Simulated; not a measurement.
A periodic model of liquid or glassy (it is in mid-quench) Ba12Ti12O36: The frame is taken from the quench, at a set temperature of 2175 K (mean kinetic temperature of the ramp that ends there 2408 K), run with the CHGNet potential and a short-range wall. O atoms were pushed apart under 1.9 Å during the dynamics, to hinder bonds among them. The volume is set by the preparation, not predicted. It is a model cell: composition and starting density were chosen by hand, and all elements were melted together. The stretch lasted under a few ps.

```
BaTiO3
1.0
    9.80663     0.00000     0.00000
    0.00000     9.80663     0.00000
    0.00000     0.00000     9.80663
Ba Ti O
12 12 36
Direct
  0.97077   0.65701   0.93279
  0.72505   0.93689   0.87038
  0.29009   0.29370   0.24633
  0.42925   0.92257   0.25583
  0.72593   0.45245   0.71657
  0.24226   0.49833   0.58854
  0.67740   0.25130   0.05792
  0.88515   0.68667   0.51385
  0.40003   0.69099   0.93498
  0.59270   0.50843   0.26523
  0.00532   0.01858   0.21265
  0.04013   0.30171   0.84589
  0.52368   0.14924   0.58565
  0.19738   0.65305   0.28896
  0.22972   0.12489   0.53328
  0.41128   0.33525   0.87360
  0.93228   0.47200   0.20102
  0.33655   0.90582   0.71322
  0.92875   0.31701   0.51204
  0.74888   0.00700   0.44528
  0.56264   0.78486   0.58039
  0.34887   0.03754   0.96938
  0.98872   0.02446   0.70537
  0.73358   0.78754   0.18748
  0.82540   0.65227   0.26904
  0.59393   0.17272   0.42176
  0.62608   0.76665   0.40132
  0.88647   0.96573   0.53921
  0.86828   0.18888   0.42734
  0.92678   0.08774   0.86501
  0.35982   0.57227   0.35135
  0.63462   0.94949   0.55519
  0.16257   0.96577   0.64139
  0.19769   0.07784   0.36523
  0.75458   0.42272   0.45921
  0.38858   0.73107   0.60275
  0.37646   0.25039   0.51947
  0.58849   0.79245   0.08277
  0.25925   0.78588   0.17077
  0.50840   0.05626   0.02861
  0.38874   0.01417   0.54924
  0.97923   0.27674   0.12656
  0.20910   0.07909   0.08041
  0.69490   0.69924   0.65580
  0.49225   0.86919   0.78601
  0.98408   0.47801   0.66316
  0.47364   0.37139   0.06672
  0.82592   0.45023   0.02965
  0.03824   0.42039   0.38509
  0.04785   0.18282   0.60915
  0.26676   0.88883   0.88349
  0.57235   0.23499   0.73570
  0.94326   0.85927   0.76672
  0.32138   0.16347   0.82286
  0.27306   0.43911   0.92696
  0.85528   0.84881   0.05165
  0.09307   0.56401   0.13685
  0.73401   0.96019   0.25494
  0.45602   0.45877   0.73015
  0.09067   0.75596   0.39356
```

These are PBE, scalar-relativistic without spin-orbit coupling (plane waves to 420 eV, PAW) values and carry that method's errors. Sampling: the zone centre alone; Fermi-Dirac width 0.1 eV; no spin polarisation.

Question: What static pressure (without the ions' kinetic part) does the frame have on this sampling and cutoff?

Answer: 92.5 kbar

Question: List the forces that the calculation returns.

Answer: 
```csv
atom,Fx,Fy,Fz
Ba1,0.78,1.05,-0.91
Ba2,-1.03,0.01,-0.20
Ba3,-1.12,0.54,-1.05
Ba4,0.61,0.79,2.09
Ba5,-1.86,0.04,0.05
Ba6,0.98,0.62,0.02
Ba7,2.17,-2.05,0.43
Ba8,1.71,-0.20,-0.38
Ba9,0.20,-2.90,1.28
Ba10,-0.37,0.40,1.91
Ba11,-0.14,-0.13,-0.57
Ba12,1.55,1.14,3.05
Ti13,-0.79,-0.22,-2.25
Ti14,-0.28,2.10,-1.99
Ti15,-0.70,-1.52,-0.10
Ti16,-0.98,2.12,-1.13
Ti17,2.95,-2.83,-1.10
Ti18,-2.08,-0.89,-4.07
Ti19,1.09,5.63,-1.80
Ti20,0.84,4.17,-5.95
Ti21,-0.66,-2.16,-1.80
Ti22,-5.64,1.67,-1.67
Ti23,-0.08,-4.66,-0.66
Ti24,1.51,2.65,-0.85
O25,1.11,-3.29,-1.41
O26,1.64,-0.64,-0.42
O27,-0.75,-0.89,-0.71
O28,2.12,-0.58,1.00
O29,-1.91,-3.94,-2.57
O30,-0.48,1.83,-0.14
O31,-1.33,-0.67,-0.27
O32,-2.82,2.98,5.11
O33,0.37,0.28,0.39
O34,0.57,0.86,0.74
O35,1.17,0.10,1.04
O36,-2.49,0.65,1.16
O37,-2.63,1.89,0.14
O38,-1.23,-1.80,-0.36
O39,-0.46,-1.52,-0.06
O40,2.66,0.48,1.50
O41,0.24,-1.64,1.31
O42,-0.41,1.92,1.75
O43,2.34,0.66,-0.12
O44,-0.41,-0.99,3.05
O45,2.77,0.77,-0.19
O46,-0.46,-0.85,0.64
O47,0.44,-0.13,-0.88
O48,-0.09,2.18,0.69
O49,-0.23,-0.24,-0.49
O50,1.08,2.61,-0.21
O51,-1.47,-0.69,0.35
O52,1.93,-0.27,1.96
O53,0.32,-1.73,-0.42
O54,0.12,0.03,0.30
O55,-0.97,-0.58,-1.16
O56,0.28,-1.48,1.37
O57,-1.49,-1.04,1.57
O58,0.40,1.56,1.34
O59,-0.16,-0.23,2.14
O60,1.59,-1.01,-0.51
```
(forces in eV/Å)
